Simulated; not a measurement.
PbTiO3 (tetragonal perovskite), cell Ti18Pb18O54, started from the crystal, above the temperature where the real material changes phase or loses its order [in the run: it stayed crystalline; mean temperature 976 K (target 980 K); cell edges 0, -1, +18 % from the start crystal's; besides heat or pressure, so large a change may be the level's miss, or another phase or state]; MD at a mean temperature of 976 K and a mean pressure of 0.1 GPa, 3.3 ps sampled (in preparation the cell's angles were held), k-points: Γ only, no spin polarisation or spin-orbit coupling.

Prepared at the same level. On the run's last frame a denser k-mesh moved the forces by 0.017 eV/Å rms, the static pressure by -0.08 GPa and the free energy by -3 meV/atom, which is about how far such values are converged. Warnings of the run: stress scf threshold loose, symmetry auto disabled.

Problem. Estimate the coordination of Ti (bonds up to O-Ti 2.62 Å); first peak of g(Pb-Pb); density that PBE run with an electronic-structure code returns for this input.

Solution. 
| Item | Result |
|---|---|
| coordination of Ti (bonds up to O-Ti 2.62 Å) | 5.00 (5-fold 99 %) |
| first peak of g(Pb-Pb) | 3.84 Å, height 3.2 |
| density | 6.86 g/cm³ |
